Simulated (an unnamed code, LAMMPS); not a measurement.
**Ge lens of 45 atoms, radius 0.80 nm, coherent in Si, 5x5x5 cubic cells at the host's lattice parameter**

Cell 27.35 × 27.35 × 27.35 Å, Si955Ge45, 1000 atoms. Prepared with Tersoff's 1989 multicomponent potential (SiCGe.tersoff) (LAMMPS): minimisation. 

That structure was relaxed on with PBE, support functions at accuracy medium on the grid of 370 eV in the unnamed code. Basis: localised support functions (accuracy medium) on a full density matrix. k-points: zone centre alone; occupations: Fermi-Dirac, 0.010 eV; spin polarisation not allowed. No spin-orbit coupling.

Problem. What does DFT change in the classical structure?

Solution. The energy falls by 0.7 meV an atom over 3 steps; atoms move by 0.007 Å root mean square, 0.03 Å at most.
| quantity | classical minimum | after DFT steps |
|---|---|---|
| 4-fold atoms (%) | 100.0 | 100.0 |
| spread of bond angles (°) | 0.5 | 0.6 |
